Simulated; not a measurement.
**Cohesive energy of cubic perovskite RbCdF3 at several levels of theory**

No measured value is used here.

Problem. Put these levels in order of the cohesive energy that they give for cubic perovskite RbCdF3, smallest first: LDA, PBE, PBEsol.

Solution. PBE (3.44 eV/atom), PBEsol (3.65 eV/atom), LDA (4.11 eV/atom)

Unless a cell is named, each level is at its own relaxed cell (LDA 16.21, PBE 18.15, PBEsol 17.16 Å³/atom).

PBE, LDA, PBEsol: the relaxation could not lower the start's symmetry, so the cell can be a saddle point above a distorted one. Each level is taken at its own relaxed cell. The program's density-functional and Hartree–Fock values are scalar-relativistic unless marked +SOC, with PAW data made under PBE.
